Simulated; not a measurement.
## Worked sum: surface energy of the Li(110) slab, the mean of its two faces

Consider the surface energy of the Li(110) slab, the mean of its two faces. Reaction: 16 Li (bcc) → cell A.

A: a slab of Li (bcc, Im-3m) cut along (110), 16 atoms, oblique cell of 3.44 × 2.98 Å (8.4 Å²), symmetry Cmme, 36.3 Å thick under 16 Å of vacuum, in-plane vectors held at the crystal's; planes from bottom to top: Li × 16; all atoms within 0.5 Å of the crystal's sites, so no reconstruction; spin state with PBE: run without spin.

The program with PAW potentials; structures come from PBE relaxations, nuclei static, no net charge. The program runs with its default PAW set. Other levels take these structures. The lattices are those relaxed with PBE, so at other levels the solids can be strained. A dispersion term (D3(BJ), or D4 for r2SCAN) was computed beside these levels and is taken off wherever the name lacks it.

Total energies of the cells in eV, at zero smearing width. They compare only within one column; the weights balance every element.

```json
[
 {"cell": "A: Li(110) slab", "atoms": "16", "weight": "+1", "r2SCAN": "-3281.58592"},
 {"cell": "Li (bcc)", "atoms": "1", "weight": "−16", "r2SCAN": "-205.13236"}
]
```

r2SCAN: (-3281.58592) − 16 × (-205.13236) = 0.5319 eV; dividing by 2 × 8.356 Å² and converting at 16.022 J/m² per eV/Å² gives 0.51 J/m².
